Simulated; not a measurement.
Take KZnF₃ in the cubic perovskite structure (space group Pm-3m, No. 221; a = 4.127 Å) as the base. Axes: x, y, z lie along the cube axes.

All numbers come from PBE, no spin-orbit coupling.

One thing is altered: uniaxial strain ε_zz = −3.00 %, all other strain components held at zero, atoms relaxed at fixed cell.

Predict the stress tensor and what it implies for the stiffness.

Stress of the strained cell less that of the base (GPa, compression positive):
```
   1.54    0.00    0.00
   0.00    1.54    0.00
   0.00    0.00    4.09
```

Then −Δσ_ii/ε with ε = -0.0300 gives secant stiffness values (nonlinear terms included at this strain): C33 ≈ 136 GPa, C13 ≈ 51 GPa and C23 ≈ 51 GPa.

As a check, the harmonic strain energy −½ V₀ Δσ:ε is 5.4 meV/atom; the computed energy rise is 5.1 meV/atom.

Whether these cells are dynamically stable was not tested. Many cubic perovskites are stable only at high temperature; tilts and polar distortions were not tested.
